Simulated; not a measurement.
Ni on monolayer 1H WS2, one in a 3x3 cell, energies for each (79.2 Å²). Energies are against an atom of fcc Ni, ferromagnetic, without zero-point or thermal terms; each row is named by its start.

Host crystal: monolayer 1H WS2, with a band gap (PBE, scalar-relativistic without spin-orbit coupling).

These are PBE (plane waves to 420 eV, PAW) values and carry that method's errors.

### Question
Which site binds most strongly?
A) top S
B) over W at depth 1.6 Å
C) hollow S-S-S

### Answer
B, over W at depth 1.6 Å. Adsorption energies: over W at depth 1.6 Å 1.69 eV; hollow S-S-S 2.16 eV; top S 3.30 eV.
